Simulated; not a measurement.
A self-consistent single point of MnF2 (Cmm2, 6 atoms in the cell) with the unnamed code.

Method: LDA (PW92), default PAW files made with PBE (plane waves; the unnamed code).

```yaml
crystal:
  lattice:
    - [4.84565, 0.00000, 0.00000]
    - [0.00000, 4.84565, 0.00000]
    - [0.00000, 0.00000, 3.29345]
  atoms:
    - { symbol: Mn, position: [0.00000, 0.00000, 0.01518], spin: 5.0 }
    - { symbol: Mn, position: [0.50000, 0.50000, 0.50000], spin: -5.0 }
    - { symbol: F, position: [0.30500, 0.30500, 0.00000] }
    - { symbol: F, position: [0.80500, 0.19500, 0.50000] }
    - { symbol: F, position: [0.19500, 0.80500, 0.50000] }
    - { symbol: F, position: [0.69500, 0.69500, 0.00000] }
```
(The spins are starting values, not results.)

Reference input (self-consistent single point, DFT, LDA (PW92), plane waves, default PAW files made with PBE): basis.ecutwfc = 30.9 Ry; kpoints.mp_grid.grid = 4 4 7; hamiltonian.xc = lda; hamiltonian.pseudopotentials = {kind: paw} (the program's default PAW files); magnetization.spin_polarized = true; scf.occupations.method = fermi_dirac; scf.occupations.width = 0.0015 Ry. This run's input differs from it in these lines:

Unnamed-code input:
```diff
@@ -17,3 +17,4 @@
   mp_grid:
-    grid: [4, 4, 7]
+    grid: [9, 9, 13]
+    shift: [0.5, 0.5, 0.5]
 hamiltonian:
```

The program printed (abridged):

```
SCF iter   1: F=—  HF=-10870.726763 eV  |F-HF|=—  |Δ(HF+E_count)|=         —  Δρ=1.89e-1 (↑1.89e-1 ↓1.89e-1)  dr2=9.52e1  dr2_m=1.34e0  M=0.010 μB ∫|m|=7.454 μB  β_m=0.30  ethr=3.10e-3  ⟨swp⟩=5.5  Hψ=53738  notcnv=0  defer=4
Mixer restart at iter 1: flushing history
all-band conjugate gradients solve this SCF's bands
preconditioner: auto → Kerker (q_TF=auto, 2.601 Å⁻¹)
   [... lines left out ...]
SCF iter  11: F=—  HF=-10858.929252 eV  |F-HF|=—  |Δ(HF+E_count)|=   3.82e-8  Δρ=1.12e-5 (↑1.03e-5 ↓1.12e-5)  dr2=2.02e-7  dr2_m=2.45e-9  M=0.000 μB ∫|m|=9.503 μB  β_m=0.84  ethr=6.25e-10  ⟨swp⟩=2.0  Hψ=22850  notcnv=0  defer=1988
SCF iter  12: F=-10858.929252 eV  HF=-10858.929252 eV  |F-HF|=4.82e-8  |Δ(HF+E_count)|=   1.34e-8  Δρ=5.92e-6 (↑5.67e-6 ↓5.92e-6)  dr2=6.42e-8  dr2_m=1.61e-9  M=0.000 μB ∫|m|=9.503 μB  ethr=1.72e-10  ⟨swp⟩=8.3  Hψ=69554  notcnv=0
SCF 1 converged in 12 iterations: F = -10858.929252 eV  dr2 = 6.42e-8
Magnetization: 0.0000 μB (29.0000 up, 29.0000 down)
Absolute magnetization: 9.5046 μB (∫|ρ↑−ρ↓|, with the PAW one-centre terms)
Spin contamination: 4.8868 ħ² per cell (⟨S²⟩ above its minimum at these occupations)
Per-site moments (μB) at R_I (Å): [(4.0795221172903275, 0.8588727137736798), (-4.088519016832237, 0.8621658805223156), (-0.033663345888749384, 0.8624125554886363), (0.03396259430269427, 0.8588727137736798), (0.033962594302694375, [...]
Free energy (F): -10858.929252 eV
Internal energy: -10858.929252 eV  (E = F + TS)
E sigma→0 (E₀):  -10858.929252 eV
Fermi energy:    7.631308 eV
--- Forces (eV/Å), atoms counted from 1 ---
  atom   1  Mn     0.00000000     0.00000000    -0.25733280
  atom   2  Mn     0.00000000     0.00000000     0.01220557
   [... lines left out ...]
  atom   6  F      0.03003278     0.03003278     0.00564269
--- Stress (GPa, compression-positive) ---
       -5.074102      -0.066903      -0.000000
       -0.066903      -5.074102      -0.000000
       -0.000000       0.000000      -6.283369
  P = ⅓ Tr σ = -5.4772 GPa (-54.772 kbar)
  The stress holds the Pulay correction. Without it, at fixed plane waves, as pw.x and ABINIT print it: P = -6.3519 GPa
```

The run converged in 12 iterations. Against the reference run the free energy is nearly the same (within 1 meV/atom), the pressure stays at -5.48 GPa, the largest force stays at 0.257 eV/Å and the gap on the mesh goes from 1.752 to 1.861 eV.

The starting cell has typed, rounded lattice constants, without a prior relaxation at this level. Its lattice was rescaled by up to half a per cent. One atom was moved a little off its site on purpose. The magnetic order is the one reached from the typed start; others were not searched systematically. The unnamed code's pressure includes its estimate of the finite-basis (Pulay) stress. Without the estimate this run gives -6.35 GPa. Another mesh or the band path of this cell gives a smaller gap, so this value is not converged in the mesh.

Cost on one core of a shared machine: roughly 2 min.
